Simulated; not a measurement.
Sc₂Si (model structure, started from the Ca2N type, R-3m, No. 166, 3 atoms in the cell): properties by level of theory

```tsv
level (code)	equilibrium lattice constant a (Å)	lattice parameter c (Å)	cohesive energy (eV/atom)
LDA	3.421	18.193	5.31
PBE-D3(BJ)	3.424	18.562	4.91
r²SCAN	3.949	15.648	4.54
r²SCAN+rVV10	3.951	15.467	4.71
```

The program's density-functional and Hartree–Fock values are scalar-relativistic unless marked +SOC, with PAW data made under PBE.

The crystal itself was run without spin with LDA, PBE-D3(BJ), r²SCAN, r²SCAN+rVV10; a magnetic state was not tried in these runs.

Free atoms are spin-polarised, in the lowest state found; at levels without +SOC their spin–orbit coupling is left out.

The relaxations ended in two distinct cell shapes: a narrow, tall one with LDA and PBE-D3(BJ), and a wide, flat one with r²SCAN and r²SCAN+rVV10. The jump in a and c between these pairs is therefore a change of structure, not the usual small shift of one structure's lattice constants between functionals, and the cohesive energies of the two pairs belong to different structures. The table does not show which shape is lower at any one level.

The computed numbers hold no vibrational or temperature effects.

A model structure was made by putting elements into a prototype or built by hand; it is no filed structure, need not be a known phase, and can be a saddle point held by its symmetry.

The program is a first-principles code.
